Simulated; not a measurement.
# A computed series for GaCuSe2: carrier doping

Take GaCuSe2 in the chalcopyrite structure (space group I-42d, No. 122; a = 5.608 Å, c = 11.096 Å) as the base.

Carriers are added at fixed cell with a uniform background; the Fermi–Dirac width is that of 300 K.

All numbers come from r2SCAN, without spin-orbit coupling, earlier PAW set.

Notes on the quantities. Fermi level from band edge: Fermi level relative to the doped band's edge (positive inside the band; to 0.05 eV).

| variant | gap between the host's bands | Fermi level from band edge | largest internal atomic displacement |
|---|---|---|---|
| undoped | 0.57 eV | – | – |
| electrons 2.0×10^21 cm⁻³ | 0.51 eV | +1.10 eV | 0.017 Å |
| electrons 7.0×10^21 cm⁻³ | 0.35 eV | +1.40 eV | 0.067 Å |
| holes 2.0×10^21 cm⁻³ | 0.67 eV | +0.30 eV | – |
| holes 5.0×10^21 cm⁻³ | 0.81 eV | +0.45 eV | 0.020 Å |
| holes 7.0×10^21 cm⁻³ | 0.89 eV | +0.55 eV | 0.027 Å |

Charged cell with a jellium background: band edges are those of the host's band count, energies are not comparable with the neutral cell, and many-body gap narrowing is missing. Stability against distortions was not tested. All final runs are without spin polarisation.
